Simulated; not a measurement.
The reference is SrO in the rock salt structure (space group Fm-3m, No. 225; a = 5.195 Å). Axes: x, y, z lie along the cube axes.

(Cell as relaxed with PBE.)

Levels (PAW): PBE (420 eV, no SOC); r2SCAN (500 eV, no spin-orbit coupling).

Each level relaxes its own structure.

```tsv
base	PBE	r2SCAN
volume per atom	17.53 Å³	17.17 Å³
lattice parameter a	5.195 Å	5.160 Å
band gap	3.33 eV	3.80 eV
```

Perturbation: a free-standing slab of 5 layers (10 atoms, 2 a layer) is cut normal to the z axis, with 15 Å of vacuum and the in-plane cell held at bulk.

| quantity | PBE | r2SCAN |
|---|---|---|
| gap character | direct at Γ | direct at Γ |
| excess energy per area of both faces (slab less bulk energy over the cell's area: twice a surface energy) | 1.02 J/m² | 1.25 J/m² |
| shift of the gap caused by the change | -0.86 eV | -0.84 eV |

PBE's excess energy per area of both faces lies 0.23 J/m² below r2SCAN's; the two agree on the gap character. Neither level is exact; r2SCAN is the comparison here, not a measurement.

Slab and bulk use different k-meshes, which limits the precision of the excess energy. Whether these cells are dynamically stable was not tested. Labels are those of the standard path for the cell's own space group.
